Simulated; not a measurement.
OH on the 1x1 (0001) surface of hexagonal WC (cut with top plane W), one in a 1x1 cell, energies for each (7.4 Å²). Energies are against H2O(g) − ½ H2(g), without zero-point or thermal terms; each row is named by its start.

Host crystal: hexagonal WC, a metal or without a clear band gap (PBE).

Computed with PBE (plane waves to 420 eV, PAW).

Set-up: 9 atoms, 8.4 Å thick at the start under the adsorbate (thin: gaps and levels are the slab's own); mesh 12x12x1; 0.1 eV smearing; dipole correction on; 3 atoms held, the rest relaxed; each run with such symmetry as its start has; spin where the adsorbate may keep a moment, no spin-orbit, no U, no dispersion correction.

A negative adsorption energy means that the adsorbate is more stable on the surface than in its reference. Heights count from the host atoms within 0.3 Å of the top one.

```csv
starting site,E_ads (eV),height (Å),nearest host atom (Å),bonded to,Δ work function (eV),lateral drift (Å),moment (μB)
top W,-0.59,1.93,W 1.93,W,(withheld),0.0,0.0
over C at depth 1.4 Å,-0.63,1.41,W 2.20,3 W,-1.70,0.0,–
hollow W-W-W,-0.55,(withheld),W 2.23,3 W,(withheld),0.0,–
bridge W-W (span 2.9 Å),-0.65,1.65,W 2.21,2 W,-1.69,0.1,–
```

Q: Complete the blanks.

A: 
- top W, Δ work function (eV): -0.15
- hollow W-W-W, height (Å): 1.46
- hollow W-W-W, Δ work function (eV): -2.46
